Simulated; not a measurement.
(Al,Ti)N: Al₇TiN₈

A 32-atom cell of (Al,Ti)N started in the rock salt structure, site fractions Al 0.875, Ti 0.125, short-range order -0.05 in the first shell of the mixed sites (0 is random, a negative value favours unlike neighbours), space group Fmmm at the end, an ordered arrangement that its symmetry holds.

All values below come from PBE (plane waves to 420 eV, PAW). Scalar-relativistic, without spin–orbit coupling; the runs are not spin-polarised. Its k-point mesh 4×4×4, Fermi–Dirac width 0.05 eV.

volume per atom: 8.65 Å³
Al–N bonds: 2.045 Å on average, from 1.975 to 2.092 (84)
N–Ti bonds: 2.118 Å on average, from 2.074 to 2.201 (12)
structure type: still rock salt, slightly distorted, with six N neighbours around each Al and Ti

```xyz
32
Lattice="-4.0846 4.1322 4.1322 4.0846 -4.1016 4.1016 4.0846 4.1016 -4.1016" Properties=species:S:1:pos:R:3 pbc="T T T"
Al     4.1312     2.0290    -2.0725
Al     4.0846    -0.0069    -0.0069
Al     4.0380    -2.0725     2.0290
Ti     2.0423     4.0211    -1.9550
Al     0.0000    -0.0069    -0.0069
Ti     2.0423     2.1466    -0.0805
Al     2.0423     0.0176     2.0485
Al     4.0846     2.0729     2.0729
Al     2.0423    -2.0531     4.1192
Al    -0.0466     4.1386     0.0371
Al     0.0000     2.0729     2.0729
Al     2.0423     4.1170     2.0874
Al     0.0466     0.0371     4.1386
Al     2.0423     2.0813     4.1108
Al    -2.0423     4.1108     2.0813
Al    -2.0423     2.0874     4.1170
N      2.0423     0.0005     4.1021
N     -2.0423     2.1185     2.0573
N      2.0423     4.2167     0.1152
N      0.0000     2.0739     4.1243
N      2.0423     2.0573     2.1185
N      0.0000     0.0228     6.1755
N      0.0000     6.1755     0.0228
N      2.0423    -0.0524     0.0088
N      0.0000     4.1243     2.0739
N      2.0423    -2.0360     2.0656
N      6.1269     0.0088    -0.0524
N     -0.0279     2.0624     0.0036
N      2.0423     1.9509    -2.1507
N      0.0279     0.0036     2.0624
N      4.1125     2.0624     0.0036
N      4.0567     0.0036     2.0624
```
